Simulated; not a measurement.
## A computed series for MgI2: pressure series

Take MgI$_{2}$ in the CdI2 type structure (space group P-3m1, No. 164; a = 4.124 Å, c = 6.831 Å; layered, stacked along the Cartesian z axis) as the base.

Cell and atoms are relaxed at each pressure.

Computed with PBE-D3(BJ)/PAW, without spin-orbit coupling.

```json
[
 {"P (GPa)": "0.30", "V (Å³/atom)": "32.964"},
 {"P (GPa)": "0.70", "V (Å³/atom)": "32.323"},
 {"P (GPa)": "1.50", "V (Å³/atom)": "31.287"},
 {"P (GPa)": "3.00", "V (Å³/atom)": "29.840"},
 {"P (GPa)": "5.01", "V (Å³/atom)": "28.412"},
 {"P (GPa)": "7.50", "V (Å³/atom)": "27.065"},
 {"P (GPa)": "10.01", "V (Å³/atom)": "25.994"}
]
```

Q: Fit a third-order Birch–Murnaghan equation of state.

A: Least squares on P(V) = (3B₀/2)[(V₀/V)^(7/3) − (V₀/V)^(5/3)]·[1 + (3/4)(B₀′ − 4)((V₀/V)^(2/3) − 1)] gives V₀ = 33.43 Å³/atom, B₀ = 19 GPa and B₀′ = 6.0.

Between the base and pressure 1.5 GPa the gap moves from 3.52 eV to 3.40 eV, a mean slope of -81 meV/GPa.

With I present, leaving out spin-orbit coupling can change the band edges. Load acts through the strain it causes; cell and atoms are relaxed under it. Whether these cells are dynamically stable was not tested. Competing high-pressure phases were not computed.
